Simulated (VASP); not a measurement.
# PtSe2: stress against strain

PtSe2 (1T layered, P-3m1, 24.732 Å³/atom and stress up to 0.13 GPa in the relaxed cell, c along z) under an equal strain ε along x and y, with z held. PBE in VASP (plane waves, PAW), 480 eV, 10×10×6 Γ-centred mesh, Gaussian smearing 0.05 eV; ions are relaxed, or left where forces stay under 0.02 eV/Å, within the symmetry of each cell. Against the start cell, which lies near the measured one, the relaxed cell differs by 21.2 % in volume and 19.3 % in c; the values below rest on it. Stress is positive for a compressed cell.

Here s stands for strain and y for stress xx.

| strain (%) | stress xx (GPa) |
|---|---|
| -3.00 | ? |
| -1.50 | 2.36 |
| -1.00 | 1.52 |
| 0.00 | -0.13 |
| 0.50 | -0.87 |
| 1.00 | -1.62 |
| 1.50 | -2.34 |

### Question
Fit y against s with a straight line, and predict the withheld value at s = -3.00.

### Answer
Means: s 0.083333, y -0.180. About the means, the sum of products is -10.535 and the sum of squares of s is 6.7083; the slope is their ratio. Least squares gives y = -0.049 - 1.5704·s. Residuals (row less fit): 0.053, -0.001, -0.081, -0.036, -0.001, 0.065; standard error 0.061 (degrees of freedom: 4). The slope gives the elastic constants C11 + C12 = 157 ± 2 GPa (± standard error of the fit, which holds the terms cut off). At the withheld row, y = -0.049 - 1.5704 × (-3.0) = 4.662 GPa. The calculation gives 5.07 GPa, 0.408 GPa above the prediction (5.5 % of the range of y in the table). The row lies outside the fitted rows, so this is an extrapolation. From the scatter of the fitted rows alone, a prediction at this place has a standard error of 0.098 GPa, so the miss is 4.2 times that.

A polynomial of degree 2 through the 11 other runs of the series gives 5.08 there, so most of the miss is curvature that the fit leaves out. Spin-orbit coupling is left out, which can shift these values for the heavy elements here. For PtSe2: without a dispersion term in the relaxation, distances and binding between the weakly bound layers, chains or molecules are unreliable, and so is what depends on them. Rows are the converged runs of the series near zero and its far end, less any whose ions stayed unrelaxed beside relaxed ones; series whose fitted rows scatter by over a few per cent of the range, as at a crossing or softening among them, aren't shown in this form. Most that stay on the fit to the last digits aren't either.
